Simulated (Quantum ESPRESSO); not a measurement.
Input and output of a self-consistent single point for CdH2O2 (P1, 5 atoms in the cell) (Quantum ESPRESSO).

Computed with LDA (PZ), GBRV 1.5 ultrasoft (LDA) pseudopotentials (plane waves; Quantum ESPRESSO).

```yaml
crystal:
  lattice:
    - [3.51553, 0.00000, 0.00000]
    - [-1.75777, 3.04454, 0.00000]
    - [0.00000, 0.00000, 4.64298]
  atoms:
    - { symbol: Cd, position: [0.99234, 0.99279, 0.99821] }
    - { symbol: H, position: [0.68299, 0.35983, 0.56041] }
    - { symbol: H, position: [0.33659, 0.66617, 0.43266] }
    - { symbol: O, position: [0.65310, 0.34039, 0.76321] }
    - { symbol: O, position: [0.33498, 0.64083, 0.24552] }
```

Reference input (self-consistent single point, DFT, LDA (PZ), plane waves, GBRV 1.5 ultrasoft (LDA) pseudopotentials): ecutwfc = 40 Ry; ecutrho = 200 Ry; occupations = smearing; smearing = gaussian; degauss = 0.000734986 Ry; potentials = {Cd: cd_lda_v1.uspp.F.UPF, H: h_lda_v1.4.uspp.F.UPF, O: o_lda_v1.2.uspp.F.UPF}; K_POINTS = automatic 9 9 6 0 0 0; conv_thr = 1e-10 Ry; mixing_beta = 0.4. This run's input differs from it in these lines:

```diff
@@ -19,3 +19,3 @@
 &ELECTRONS
-   conv_thr = 1.0d-10,
+   conv_thr = 1.0d-5,
    mixing_beta = 0.4,
```

The program printed (abridged):

```
     Self-consistent Calculation

     iteration #  1     ecut=    40.00 Ry     beta= 0.40

     negative rho (up, down):  1.909E-02 0.000E+00

     total energy              =    -181.29964136 Ry
     estimated scf accuracy    <       0.54995927 Ry

     iteration #  2     ecut=    40.00 Ry     beta= 0.40

     negative rho (up, down):  1.929E-02 0.000E+00

     total energy              =    -181.43122254 Ry
     estimated scf accuracy    <       0.05183450 Ry

     iteration #  3     ecut=    40.00 Ry     beta= 0.40

     negative rho (up, down):  1.945E-02 0.000E+00

     total energy              =    -181.43319849 Ry
     estimated scf accuracy    <       0.00936544 Ry

     iteration #  4     ecut=    40.00 Ry     beta= 0.40

     negative rho (up, down):  1.945E-02 0.000E+00

     total energy              =    -181.43378367 Ry
     estimated scf accuracy    <       0.00062800 Ry

     iteration #  5     ecut=    40.00 Ry     beta= 0.40

     negative rho (up, down):  1.946E-02 0.000E+00

     total energy              =    -181.43382633 Ry
     estimated scf accuracy    <       0.00009919 Ry

     iteration #  6     ecut=    40.00 Ry     beta= 0.40

     negative rho (up, down):  1.950E-02 0.000E+00
     End of self-consistent calculation

     Number of k-points >= 100: set verbosity='high' to print the bands.

     the Fermi energy is     5.2629 ev

!    total energy              =    -181.43386104 Ry
     estimated scf accuracy    <       0.00000737 Ry
     smearing contrib. (-TS)   =      -0.00000000 Ry
     internal energy E=F+TS    =    -181.43386104 Ry

     convergence has been achieved in   6 iterations

     negative rho (up, down):  1.950E-02 0.000E+00

     Forces acting on atoms (cartesian axes, Ry/au):

     atom    1 type  1   force =    -0.00012657   -0.00002094    0.00417036
     atom    2 type  2   force =     0.00311589    0.00347272   -0.09631805
     atom    3 type  2   force =    -0.01250157    0.02759058    0.33636960
     atom    4 type  3   force =     0.00138523   -0.00844492    0.10429559
   [... lines left out ...]
     Total force =     0.506330     Total SCF correction =     0.003620
   [... lines left out ...]

     negative rho (up, down):  1.950E-02 0.000E+00
          total   stress  (Ry/bohr**3)                   (kbar)     P=       54.44
  -0.00038459   0.00002822  -0.00013927          -56.57        4.15      -20.49
   0.00002822  -0.00033862   0.00016163            4.15      -49.81       23.78
  -0.00013927   0.00016163   0.00183348          -20.49       23.78      269.71

   JOB DONE.
```

The run converged in 6 iterations. Against the reference run the free energy is nearly the same (within 1 meV/atom), the pressure goes from 5.82 to 5.44 GPa, the largest force moves little (8.985 to 8.982 eV/Å) and the gap on the mesh moves little (1.677 to 1.676 eV).

The starting cell comes from a database of computed structures (which also holds hypothetical and non-ambient phases and stackings), without a prior relaxation at this level. Its atoms were displaced at random from the sites of space group no. 164. The pressure of about 5 GPa belongs to this cell with its atoms displaced, and doesn't by itself tell how far the cell is from its equilibrium volume. Forces in this geometry exceed 1 eV/Å.

Cost on one core of a shared machine: roughly 70 s.
